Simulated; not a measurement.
A 64-atom cell of Sb on the Se site in zinc-blende ZnSe, charge −1, off equilibrium (a step of a relaxation). Method: PBE, PAW (plane waves to 420 eV). 2×2×2 shifted k-points, no spin polarisation. The relaxation began from host sites, with small random moves. Other starts of this defect can end lower.

```
64
Lattice="11.469 0.000 0.000 0.000 0.000 -11.469 0.000 11.469 0.000" Properties=species:S:1:pos:R:3 pbc="T T T"
Zn    -0.002     0.005    -0.007
Zn    -0.014     2.895    -2.816
Zn     2.920     2.887     0.022
Zn     2.862     0.003    -2.861
Sb     1.452     4.261    -1.392
Se     1.433     1.440    -4.307
Se     4.306     1.427    -1.434
Se     4.295     4.298    -4.295
Zn    -0.050     5.701     0.002
Zn     0.005     8.606    -2.862
Zn     2.876     8.600     0.003
Zn     2.918     5.766    -2.874
Se     1.434    10.027    -1.430
Se     1.436     7.161    -4.296
Se     4.293     7.169    -1.438
Se     4.306    10.042    -4.301
Zn     0.001    -0.009    -5.734
Zn     0.004     2.862    -8.596
Zn     2.864     2.866    -5.726
Zn     2.871    -0.005    -8.595
Se     1.437     4.296    -7.161
Se     1.440     1.430   -10.041
Se     4.295     1.438    -7.173
Se     4.308     4.296   -10.033
Zn     0.000     5.743    -5.736
Zn    -0.007     8.607    -8.602
Zn     2.864     8.607    -5.728
Zn     2.864     5.726    -8.601
Se     1.426    10.035    -7.173
Se     1.431     7.175   -10.031
Se     4.292     7.167    -7.170
Se     4.306    10.028   -10.035
Zn     5.737     0.009     0.001
Zn     5.736     2.859    -2.869
Zn     8.610     2.866    -0.003
Zn     8.610    -0.004    -2.866
Se     7.161     4.304    -1.439
Se     7.159     1.434    -4.300
Se    10.034     1.438    -1.426
Se    10.027     4.304    -4.300
Zn     5.734     5.739    -0.008
Zn     5.732     8.607    -2.874
Zn     8.602     8.601     0.009
Zn     8.596     5.737    -2.861
Se     7.168    10.029    -1.428
Se     7.177     7.169    -4.301
Se    10.029     7.163    -1.436
Se    10.039    10.037    -4.293
Zn     5.743    -0.001    -5.737
Zn     5.741     2.867    -8.608
Zn     8.605     2.876    -5.734
Zn     8.605     0.007    -8.606
Se     7.169     4.295    -7.162
Se     7.162     1.430   -10.041
Se    10.039     1.441    -7.171
Se    10.035     4.310   -10.037
Zn     5.727     5.734    -5.739
Zn     5.729     8.596    -8.598
Zn     8.598     8.610    -5.735
Zn     8.605     5.727    -8.605
Se     7.173    10.043    -7.171
Se     7.168     7.159   -10.037
Se    10.034     7.171    -7.177
Se    10.039    10.044   -10.036
```

Problem. Which atoms (counted from 1) feel the largest forces, and how much energy is released by the end of this relaxation?

Solution. 
| atom | Fx | Fy | Fz | size (eV/Å) |
|---|---|---|---|---|
| Sb5 | 0.20 | 0.74 | -0.33 | 0.84 |
| Zn2 | -0.14 | -0.28 | -0.46 | 0.56 |
| Se56 | -0.34 | -0.16 | 0.38 | 0.54 |
| Se15 | 0.39 | 0.33 | 0.04 | 0.52 |
Relaxation lowers the energy by 0.19 eV.
